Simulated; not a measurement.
Substrate model: Si(111) 1x1 surface, 6 top atoms, 3 bilayers, bottom bilayer H-capped and fixed, every top atom capped by H; cell 11.5 x 6.6 Å; about 7 Å thick over the host's atoms, 18 atoms held. Method: PBE-D3(BJ) (plane waves to 420 eV, PAW). Sampling: 1x2x1 k points. The slab states were run without spin polarisation. Results hold for this slab, coverage and mesh. All energies are electronic energies at 0 K, without vibrations. Each state was relaxed from one prepared geometry.

End state of this step: HF adds across Si-Si bond number 3 of a surface Si: F to it, H to its neighbour. Atoms near the product:

```csv
atom,x (Å),y (Å),z (Å)
H(15),1.849,3.344,11.026
Si(17),5.998,3.443,12.632
Si(18),5.753,0.972,8.766
Si(19),3.696,4.492,8.741
H(30),3.767,6.666,11.038
H(31),7.079,4.113,11.896
Si(32),7.729,6.656,9.526
Si(33),9.651,3.335,9.514
Si(35),7.814,4.487,8.731
H(46),7.749,6.639,11.028
H(47),9.647,3.347,11.018
F(p0),4.578,4.010,12.196
H(p1),5.760,2.335,9.358
F(q0),6.006,1.879,12.350
H(q1),4.880,3.815,9.302
F(r0),6.163,3.664,14.195
H(r1),6.639,3.814,9.321
```

Q: What energy does it take to move SiHF3 into the gas, one a cell, with the surface relaxed behind it, and what are its closest contacts before it leaves?

A: 0.27 eV. Its closest contacts to the rest of the cell: H(31)...H(r1) 2.63 Å, H(31)...H(46) 2.75 Å, H(31)...H(47) 2.82 Å.
